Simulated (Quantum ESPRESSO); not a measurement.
A working Quantum ESPRESSO input for Mg₆NbCo (Amm2, 8 atoms in the cell) (DFT, PBEsol, plane waves, SSSP 1.1.2 efficiency (PBE) pseudopotentials):

```fortran
&CONTROL
   calculation = 'scf'
   prefix = 'pwscf'
   outdir = './tmp/'
   pseudo_dir = './'
   tprnfor = .true.
   tstress = .true.
/
&SYSTEM
   ibrav = 0
   nat = 8
   ntyp = 3
   ecutwfc = 50
   ecutrho = 400
   occupations = 'smearing'
   smearing = 'cold'
   degauss = 0.0147
   nspin = 2
   starting_magnetization(3) = 0.176
   input_dft = 'pbesol'
/
&ELECTRONS
   conv_thr = 1e-10
   mixing_beta = 0.2
/
ATOMIC_SPECIES
Mg    24.3050  Mg.pbe-n-kjpaw_psl.0.3.0.UPF
Nb    92.9064  Nb.pbe-spn-kjpaw_psl.0.3.0.UPF
Co    58.9332  Co_pbe_v1.2.uspp.F.UPF
CELL_PARAMETERS {angstrom}
   4.8188900000     0.0000000000     0.0000000000
   0.0000000000     2.8990000000     5.4858850000
   0.0000000000    -2.8990000000     5.4858850000
ATOMIC_POSITIONS {alat}
Mg    0.5000000000    0.3022993884    0.9719083565
Mg    0.5000000000   -0.3022993884    0.9719083565
Mg    0.0000000000    0.3001697569    1.3300074178
Mg    0.0000000000   -0.3001697569    1.3300074178
Mg    0.0000000000    0.0000000000    0.6996000672
Mg    0.0000000000    0.0000000000    1.8829344081
Nb    0.5000000000    0.0000000000    1.5457821383
Co    0.5000000000    0.0000000000    0.3751524818
K_POINTS {automatic}
5 5 5  0 0 0
```

The run converged in 30 iterations: free energy E − TS -11219.4629 eV; Fermi level (on the code's own zero) 6.46 eV; pressure -1.83 GPa; largest force (vector length) 0.061 eV/Å; size of the cell's spin moment 0.74 μB; site moments (μB, in the program's spheres or projections) Mg 0.00, Mg 0.00, Mg -0.01, Mg -0.01, Mg -0.02, Mg 0.01, Nb -0.25, Co 1.22. Each of these slips is then made, one at a time:

(1)
```diff
-   smearing = 'cold'
+   smearing = 'gausian'
```

(2)
```diff
-   nspin = 2
-   starting_magnetization(3) = 0.176
```

(3)
```diff
-CELL_PARAMETERS {angstrom}
-   4.8188900000     0.0000000000     0.0000000000
-   0.0000000000     2.8990000000     5.4858850000
-   0.0000000000    -2.8990000000     5.4858850000
```

Problem. Predict the outcome of each change.

Solution. 
(1) A value that the program does not know. The program stopped before any SCF iteration.
```
Error in routine  set_occupations (1):
smearing gausian unknown
```

(2) No spin polarisation for a cell with magnetic atoms. The run converged in 27 iterations without an error; against the sound input the free energy goes up by 3.9 meV/atom, the pressure goes from -1.83 to -2.43 GPa, the largest force goes from 0.061 to 0.054 eV/Å and the net moment of 0.09 μB/atom is absent without spin. The full log also holds: “c_bands:  3 eigenvalues not converged” and “c_bands:  4 eigenvalues not converged”.

(3) No cell vectors for a free lattice. The program stopped before any SCF iteration.
```
Error in routine cell_base_init (1):
ibrav=0: must read cell parameters
```

The starting cell comes from a database of computed structures (which also holds hypothetical and non-ambient phases and stackings), without a prior relaxation at this level. With one magnetic atom in the cell only a parallel order is possible.

Left out of this page: 3 runs of the series outside the window shown, repeating another row's setting, or not comparable.
